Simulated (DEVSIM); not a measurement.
Structure: Au/ZrO2/p-Ge capacitor, at 250 K.

```tsv
layer (left to right)	material	thickness (nm)	Na (cm⁻³)
1	ZrO2	7.40	-
2	Ge	7700	5.9e15
```

Metal gate on the left, work function 5.1 eV. Fixed charge at the semiconductor interface -5.4e10 cm⁻² (in units of +e); interface traps 2.1e10 cm⁻² eV⁻¹, uniform in energy, neutral level at 0.5 of the gap above the valence band.

Constants are typed, rounded textbook-type inputs, not results; the design itself was drawn at random and stands for no fabricated device. Values at 300 K; Nc and Nv go as T^1.5, mobilities as T to minus their exponent, the gap by Varshni's rule with the affinity fixed.

```
parameter         ZrO2        Ge
----------------  ----  --------
gap (eV)           5.7     0.664
affinity (eV)      2.6         4
permittivity        25        16
Nc (cm⁻³)            -   1.04e19
Nv (cm⁻³)            -      6e18
Varshni α (eV/K)     -  0.000477
Varshni β (K)        -       235
```

Model (solved in DEVSIM): 1D Poisson equation in equilibrium, Boltzmann statistics, complete ionisation; no quantum confinement or tunnelling. Metal contacts follow the ideal Schottky-Mott rule: no Fermi-level pinning, no interface dipoles.

Give the band bending (positive: bands bend down) and minority sheet density.


```csv
Vg (V),ψs (V),minority carriers (cm⁻²)
0.35,-0.143,< 1e8
0.5,-0.055,< 1e8
0.65,0.082,< 1e8
0.8,0.229,< 1e8
0.95,0.376,4.0e9
1.1,0.498,4.9e11
```
